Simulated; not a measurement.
Consider the following.

```xyz
5
Lattice="3.9812 0.0000 0.0000 0.0000 3.9812 0.0000 0.0000 0.0000 3.9266" Properties=species:S:1:pos:R:3 pbc="T T T"
Ba     1.9906     1.9906     1.9633
Ti     0.0000     0.0000     0.0000
O      1.9906     0.0000     0.0000
O      0.0000     1.9906     0.0000
O      0.0000     0.0000     1.9633
```

These are PBEsol with spin-orbit coupling, rigid bands (plane waves, PAW) values and carry that method's errors. Condition of this run: uniaxial stress zz = 3 GPa (compression positive) with spin-orbit coupling (the target of the relaxation). Cell: cell and atoms relaxed with PBEsol, then loaded as said.

**Question.** What conductivity effective mass do dilute holes have at 300 K?

**Answer.** 2.1 (x), 2.1 (y), 1.35 (z) mₑ.

**Question.** What conductivity effective mass do dilute electrons have at 300 K?

**Answer.** 0.59 (x), 0.59 (y), 0.98 (z) mₑ.

**Question.** And the band gap?

**Answer.** 1.79 eV at this level; semilocal functionals usually fall short of the measured gap.

Rigid bands, one relaxation time for all states, no polarons.

BaTiO3 under load (space group P4/mmm) is not the form stable at room temperature and pressure; it is a metastable, high-pressure, high- or low-temperature or hypothetical form.
